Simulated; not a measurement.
Here is the system:

```yaml
crystal:
  lattice:
    - [3.02808, 0.00000, 0.00000]
    - [0.00000, 3.02808, 0.00000]
    - [1.51404, -1.51404, 2.22862]
  atoms:
    - { symbol: Al, position: [0.00000, 0.00000, 0.00000] }
    - { symbol: N, position: [0.75000, 0.75000, 0.50000] }
```

No spin polarisation.

Calculations: r2SCAN, scalar-relativistic without spin-orbit coupling. Settings: 13×13×13 k-points, 0.05 eV Fermi–Dirac smearing.

Question: Predict the gap character.

Answer: Indirect, S₀–Γ (75 % along) → X.

Question: What is the computed pressure (mean of the normal stresses, compression positive)?

Answer: 4.38 GPa.

Question: What is the computed band gap?

Answer: 3.82 eV.

Question: What is the computed smallest direct gap?

Answer: 4.96 eV.

The cells carry an imposed strain or load. No phonon test of stability was made. The cell was made from AlN in the zinc blende structure (space group F-43m, No. 216) by this change: biaxial strain −2.00 %, plane normal [001], relaxed out of plane. This is not the structure that AlN has at room temperature and ambient pressure.
